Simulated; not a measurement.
An input for (Ni,Pt)Ge alloy cell NiPt7Ge8 (a hypothetical 16-atom cell, built from the MnP type but starting almost at its undistorted parent, the NiAs type; the relaxation is local and needn't reach the stable MnP-type distortion):

Input:
```yaml
crystal:
  lattice:
    - [-5.494453674, 3.81984871, -0.009137112]
    - [5.494453301, 3.819848585, 0.009137981]
    - [-0.008309924, -3.819849667, -6.516122366]
  atoms:
    - { symbol: Ge, position: [0.710226419, 0.456360564, 0.416586273] }
    - { symbol: Ge, position: [0.21019411, 0.961346508, 0.421540297] }
    - { symbol: Ge, position: [0.808427177, 0.049063782, 0.589977174] }
    - { symbol: Ge, position: [0.290913259, 0.531549302, 0.589976897] }
    - { symbol: Ge, position: [0.69040111, 0.452424724, 0.908575861] }
    - { symbol: Ge, position: [0.206150941, 0.968174349, 0.90857593] }
    - { symbol: Ge, position: [0.790545297, 0.043658845, 0.084204028] }
    - { symbol: Ge, position: [0.291803276, 0.535084108, 0.076887376] }
    - { symbol: Pt, position: [0.500856408, -0.002181485, 0.25228719] }
    - { symbol: Pt, position: [0.004468906, 0.501430951, 0.252286899] }
    - { symbol: Pt, position: [1.003551852, 0.499527229, 0.753079235] }
    - { symbol: Pt, position: [0.49481276, 1.004276204, 0.749089378] }
    - { symbol: Pt, position: [0.747958336, 0.751337659, 0.74929667] }
    - { symbol: Ni, position: [0.248369397, 0.251674088, 0.750043546] }
    - { symbol: Pt, position: [0.750739695, 0.748215905, 0.248796822] }
    - { symbol: Pt, position: [0.250581093, 0.248057269, 0.248796446] }
basis:
  ecutwfc: 500
  ecutrho_ratio: 4
  xc_grid: 4
kpoints:
  mp_grid: { grid: [6, 6, 6] }
hamiltonian:
  xc: r2scan
  dispersion: none
  pseudopotentials: { kind: paw }
scf:
  n_extra_bands: 36
  occupations: { method: fermi_dirac, width: 0.05 }
output:
  forces: true
  stress: true
relax:
  f_tol: 0.03
  max_steps: 90
  cell: { stress_tol: 0.15 }
```

The numbers are results of r2SCAN (plane waves to 500 eV, PAW), not measurements. No spin–orbit coupling; the runs are not spin-polarised. Its k-point mesh 6×6×6, Fermi–Dirac width 0.05 eV.

### Question
What does the end of the output print (band table and long remarks left out, numbers rounded to eight decimals)?

### Answer
```
SCF converged after 7 iterations
Free energy (F): -128032.710491 eV
Harris-Foulkes:  -128032.710491 eV  (|F-HF|=4.37e-10)
Internal energy: -128032.664859 eV  (E = F + TS)
E sigma→0 (E₀):  -128032.687675 eV
Entropy (-TS):   -0.045632 eV (-2.852 meV/atom)
Fermi energy:    16.327824 eV
--- Per-component energies (eV) ---
  E_band       = -2744.167836
  E_kinetic    = 5649.758863
  E_local      = -33753.949778  (includes V_loc(G=0)·N_el)
  E_nonlocal   = 5412.641936
  E_hartree    = 14027.617717
  E_xc         = -2389.998204
  E_vxc        = -3038.384000  (∫ρ·V_xc dr)
  E_paw        = -84283.748942  (= ΣΔE_a)
  E_vpaw       = -5262.826052  (= ΣTr[D̂ρ^β])
  E_aug_tail   = 0.001395  (compensation charges beyond the density's cutoff)
  E_vtau       = 193.355940  (kinetic-family band-sum trace: ∫τ·v_τ [+ j·A + Jᵃ·Aᵃ] dr)
  E_ewald      = -32684.381191
  E_core_change = -10.606656  (= ΣΔE_core)
  E_smearing   = -0.045632  (= −TS)
  E_closure    = 0.000000  (closes the sum)
  Σ components = -128032.710491   (vs F -128032.710491, Δ=0.00e0)
--- Forces (eV/Å), atoms counted from 1 ---
  atom   1  Ge     0.00024250     0.00000000     0.00205795
  atom   2  Ge     0.00854800     0.00000000    -0.00736466
  atom   3  Ge    -0.00072807     0.00573297     0.00136205
  atom   4  Ge    -0.00072807    -0.00573297     0.00136205
  atom   5  Ge     0.00032066     0.00261703     0.00369118
  atom   6  Ge     0.00032066    -0.00261703     0.00369118
  atom   7  Ge     0.00431008     0.00000000    -0.00072900
  atom   8  Ge    -0.00150105    0.00000000    -0.00131243
  atom   9  Pt    -0.00246267     0.00304251    -0.01103495
  atom  10  Pt    -0.00246267    -0.00304251    -0.01103495
  atom  11  Pt     0.00331966    0.00000000    -0.00940425
  atom  12  Pt     0.00151762     0.00000000    -0.00088789
  atom  13  Pt    -0.00845909     0.00000000     0.00770888
  atom  14  Ni    -0.00256800     0.00000000     0.01588164
  atom  15  Pt     0.00016429     0.00108671     0.00300716
  atom  16  Pt     0.00016429    -0.00108671     0.00300716
  max |Σ_I F_I| component: 1.86e-6 eV/Å
--- Stress (GPa, compression-positive) ---
       -0.016511      0.000000       0.004108
       0.000000       0.002196      0.000000
        0.004108      0.000000      -0.015001
  P = ⅓ Tr σ = -0.0098 GPa (-0.098 kbar)
--- Relaxed structure (12 steps of the walk, 12 accepted, 1 SCFs on fresh bases) ---
  F+E_penalty+E_count = -128032.71049053 eV   max|allowed force component| = 1.588e-2 eV/Å   (the final SCF, on the basis selected at the relaxed cell)
  cell:  # Å, volume = 265.9430 Å³
    - [-5.33372174, 3.80606853, -0.00738646]
    - [5.33372160, 3.80606873, 0.00738630]
    - [-0.00593354, -3.80606877, -6.55016273]
  atoms:
    - { symbol: Ge, position: [0.70052447, 0.46604884, 0.41657332] }
    - { symbol: Ge, position: [0.19226220, 0.98295421, 0.42521641] }
    - { symbol: Ge, position: [0.81603332, 0.03228921, 0.58788361] }
    - { symbol: Ge, position: [0.30559440, 0.52185029, 0.58788361] }
    - { symbol: Ge, position: [0.70946089, 0.44350295, 0.91093269] }
    - { symbol: Ge, position: [0.21742974, 0.95147180, 0.91093269] }
    - { symbol: Ge, position: [0.77473917, 0.06009085, 0.08483002] }
    - { symbol: Ge, position: [0.28200063, 0.54377677, 0.07577740] }
    - { symbol: Pt, position: [0.50192448, 0.00411498, 0.27312591] }
    - { symbol: Pt, position: [0.01901093, 0.52120143, 0.27312591] }
    - { symbol: Pt, position: [1.00199706, 0.48669363, 0.73869069] }
    - { symbol: Pt, position: [0.48683576, 0.99531805, 0.73215381] }
    - { symbol: Pt, position: [0.75952688, 0.75698589, 0.76651277] }
    - { symbol: Ni, position: [0.25735468, 0.25419761, 0.76155229] }
    - { symbol: Pt, position: [0.73688330, 0.73898234, 0.22740445] }
    - { symbol: Pt, position: [0.23842211, 0.24052115, 0.22740445] }
```

Cost: very roughly 2.0 core-hours.
